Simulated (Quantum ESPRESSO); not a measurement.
Quantum ESPRESSO run on Ge2W (I4/mmm, 3 atoms in the cell): self-consistent single point

Method: LDA (PZ), PSlibrary PAW (LDA) pseudopotentials (plane waves; Quantum ESPRESSO 7.5).

Input:

```fortran
&CONTROL
  calculation = 'scf',
  outdir = './out',
  pseudo_dir = './',
  verbosity = 'high',
  tprnfor = .true.,
  tstress = .true.,
/
&SYSTEM
  ibrav = 0,
  nat = 3,
  ntyp = 2,
  ecutwfc = 55,
  ecutrho = 385,
  occupations = 'smearing',
  smearing = 'gauss',
  degauss = 0.0073499,
/
&ELECTRONS
  conv_thr = 1.0d-9,
/
ATOMIC_SPECIES
Ge    72.6300  Ge.pz-n-kjpaw_psl.1.0.0.UPF
W    183.8400  W.pz-spn-kjpaw_psl.1.0.0.UPF
ATOMIC_POSITIONS {angstrom}
Ge    0.0000000000    0.0000000000    2.7744793639
Ge    0.0000000000    0.0000000000    5.4440086361
W     0.0000000000    0.0000000000    0.0000000000
K_POINTS {automatic}
6 6 6  0 0 0
CELL_PARAMETERS {angstrom}
  -1.6706010000     1.6706010000     4.1092440000
   1.6706010000    -1.6706010000     4.1092440000
   1.6706010000     1.6706010000    -4.1092440000
```

Output, abridged:

```
     file W.pz-spn-kjpaw_psl.1.0.0.UPF: wavefunction(s)  6S 5P 5D renormalized
     Message from routine setup:
     using ibrav=0 with symmetry is DISCOURAGED, use correct ibrav instead
     G-vector sticks info
     --------------------
     sticks:   dense  smooth     PW     G-vecs:    dense   smooth      PW
     Sum        2107    1209    433                39489    16969    3645

     bravais-lattice index     =            0
     lattice parameter (alat)  =       8.9573  a.u.
     unit-cell volume          =     309.5737 (a.u.)^3
     number of atoms/cell      =            3
     number of atomic types    =            2
     number of electrons       =        22.00
     number of Kohn-Sham states=           15
     kinetic-energy cutoff     =      55.0000  Ry
     charge density cutoff     =     385.0000  Ry
     scf convergence threshold =      1.0E-09
     mixing beta               =       0.7000
     number of iterations used =            8  plain     mixing
     Exchange-correlation= SLA  PZ   NOGX NOGC
                           (   1   1   0   0   0   0   0)

     crystal axes: (cart. coord. in units of alat)
               a(1) = (  -0.352447   0.352447   0.866927 )
               a(2) = (   0.352447  -0.352447   0.866927 )
               a(3) = (   0.352447   0.352447  -0.866927 )

     reciprocal axes: (cart. coord. in units 2 pi/alat)
               b(1) = (  0.000000  1.418654  0.576750 )
               b(2) = (  1.418654  0.000000  0.576750 )
               b(3) = (  1.418654  1.418654  0.000000 )

     ./Ge.pz-n-kjpaw_psl.1.0.0.UPF
     Pseudo is Projector augmented-wave + core cor, Zval =  4.0
     Shape of augmentation charge: PSQ
     Using radial grid of 1207 points,  4 beta functions with:
     Q(r) pseudized with 0 coefficients

     ./W.pz-spn-kjpaw_psl.1.0.0.UPF
     Pseudo is Projector augmented-wave + core cor, Zval = 14.0
     Shape of augmentation charge: PSQ
     Using radial grid of 1273 points,  6 beta functions with:
     Q(r) pseudized with 0 coefficients

     atomic species   valence    mass     pseudopotential
     Ge                4.00    72.63000     Ge( 1.00)
     W                14.00   183.84000     W ( 1.00)

     16 Sym. Ops., with inversion, found

   Cartesian axes

     site n.     atom                  positions (alat units)
         1        Ge     tau(   1) = (   0.0000000   0.0000000   0.5853319  )
         2        Ge     tau(   2) = (   0.0000000   0.0000000   1.1485224  )
         3        W      tau(   3) = (   0.0000000   0.0000000   0.0000000  )

   Crystallographic axes

     site n.     atom                  positions (cryst. coord.)
         1        Ge     tau(   1) = (  0.3375900  0.3375900  0.0000000  )
         2        Ge     tau(   2) = (  0.6624100  0.6624100  0.0000000  )
         3        W      tau(   3) = (  0.0000000  0.0000000  0.0000000  )

     number of k points=    30  Gaussian smearing, width (Ry)=  0.0073
                       cart. coord. in units 2pi/alat
        k(    1) = (   0.0000000   0.0000000   0.0000000), wk =   0.0092593
        k(    2) = (   0.2364424   0.2364424   0.0000000), wk =   0.0370370
        k(    3) = (   0.4728848   0.4728848   0.0000000), wk =   0.0370370
   [... 27 lines left out ...]

     Dense  grid:    39489 G-vectors     FFT dimensions: (  60,  60,  60)

     Smooth grid:    16969 G-vectors     FFT dimensions: (  45,  45,  45)

     Initial potential from superposition of free atoms

     starting charge      21.9983, renormalised to      22.0000

     Self-consistent Calculation

     iteration #  1     ecut=    55.00 Ry     beta= 0.70
     Davidson diagonalization with overlap

---- Real-time Memory Report at c_bands before calling an iterative solver
           181 MiB given to the printing process from OS
            54 MiB allocation reported by mallinfo(arena+hblkhd)
------------------
     ethr =  1.00E-02,  avg # of iterations =  2.1

     Threshold (ethr) on eigenvalues was too large:
     Diagonalizing with lowered threshold

     Davidson diagonalization with overlap

---- Real-time Memory Report at c_bands before calling an iterative solver
           218 MiB given to the printing process from OS
            86 MiB allocation reported by mallinfo(arena+hblkhd)
------------------
     ethr =  1.44E-04,  avg # of iterations =  2.6

     total energy              =   -1057.86103228 Ry
     estimated scf accuracy    <       0.03316245 Ry

     iteration #  2     ecut=    55.00 Ry     beta= 0.70
     Davidson diagonalization with overlap

---- Real-time Memory Report at c_bands before calling an iterative solver
           221 MiB given to the printing process from OS
            89 MiB allocation reported by mallinfo(arena+hblkhd)
------------------
     ethr =  1.51E-04,  avg # of iterations =  2.0

     total energy              =   -1057.86399260 Ry
     estimated scf accuracy    <       0.00292514 Ry

     iteration #  3     ecut=    55.00 Ry     beta= 0.70
     Davidson diagonalization with overlap

---- Real-time Memory Report at c_bands before calling an iterative solver
           221 MiB given to the printing process from OS
            89 MiB allocation reported by mallinfo(arena+hblkhd)
------------------
     ethr =  1.33E-05,  avg # of iterations =  3.3

     total energy              =   -1057.86391536 Ry
     estimated scf accuracy    <       0.00519499 Ry

   [... 4 blocks of this kind left out ...]

     iteration #  8     ecut=    55.00 Ry     beta= 0.70
     Davidson diagonalization with overlap

---- Real-time Memory Report at c_bands before calling an iterative solver
           224 MiB given to the printing process from OS
            92 MiB allocation reported by mallinfo(arena+hblkhd)
------------------
     ethr =  1.37E-10,  avg # of iterations =  2.5

     total energy              =   -1057.86508048 Ry
     estimated scf accuracy    <          5.0E-09 Ry

     iteration #  9     ecut=    55.00 Ry     beta= 0.70
     Davidson diagonalization with overlap

---- Real-time Memory Report at c_bands before calling an iterative solver
           224 MiB given to the printing process from OS
            92 MiB allocation reported by mallinfo(arena+hblkhd)
------------------
     ethr =  2.29E-11,  avg # of iterations =  1.9

     End of self-consistent calculation

          k = 0.0000 0.0000 0.0000 (  2131 PWs)   bands (ev):

   -59.6838 -23.8666 -23.8584 -23.8584   0.4528   8.1618   9.4024  11.6346
    11.9649  11.9649  15.0746  16.6773  17.6102  17.6102  18.3202

     occupation numbers
     1.0000   1.0000   1.0000   1.0000   1.0000   1.0000   1.0000   1.0000
     1.0000   1.0000   0.0000   0.0000   0.0000   0.0000   0.0000

          k = 0.2364 0.2364 0.0000 (  2161 PWs)   bands (ev):

   -59.6818 -23.8916 -23.8882 -23.8602   1.2551   8.5119   8.8224  10.6176
    11.7808  12.4873  13.0310  15.7846  17.5375  17.8823  18.0909

     occupation numbers
     1.0000   1.0000   1.0000   1.0000   1.0000   1.0000   1.0000   1.0000
     1.0000   1.0000   1.0000   0.0000   0.0000   0.0000   0.0000

   [... 28 blocks of this kind left out ...]

     the Fermi energy is    14.3699 ev

!    total energy              =   -1057.86508048 Ry
     estimated scf accuracy    <          4.2E-12 Ry
     smearing contrib. (-TS)   =      -0.00045087 Ry
     internal energy E=F+TS    =   -1057.86462960 Ry

     The total energy is F=E-TS. E is the sum of the following terms:
     one-electron contribution =     -33.15058702 Ry
     hartree contribution      =      29.23446100 Ry
     xc contribution           =     -53.38114183 Ry
     ewald contribution        =    -119.92835151 Ry
     one-center paw contrib.   =    -880.63901026 Ry
      -> PAW hartree energy AE =     101.80609084 Ry
      -> PAW hartree energy PS =    -101.29328655 Ry
      -> PAW xc energy AE      =    -931.95815765 Ry
      -> PAW xc energy PS      =      50.80634311 Ry
      -> total E_H with PAW    =      29.74726529 Ry
      -> total E_XC with PAW   =    -934.53295637 Ry

     convergence has been achieved in   9 iterations

     Forces acting on atoms (cartesian axes, Ry/au):

     atom    1 type  1   force =     0.00000000    0.00000000    0.00257412
     atom    2 type  1   force =     0.00000000    0.00000000   -0.00257412
     atom    3 type  2   force =    -0.00000000   -0.00000000    0.00000000

     Total force =     0.003640     Total SCF correction =     0.000001

          total   stress  (Ry/bohr**3)                   (kbar)     P=      -76.83
  -0.00056004   0.00000000   0.00000000          -82.38        0.00        0.00
   0.00000000  -0.00056004   0.00000000            0.00      -82.38        0.00
   0.00000000   0.00000000  -0.00044676            0.00        0.00      -65.72

   JOB DONE.
```

The run converged in 9 iterations.

The starting cell comes from a database of computed structures (which also holds hypothetical and non-ambient phases and stackings), without a prior relaxation at this level. Its lattice was rescaled by up to half a per cent. Spin polarisation is off. With a pressure of about -8 GPa the cell is away from its equilibrium volume at this level.
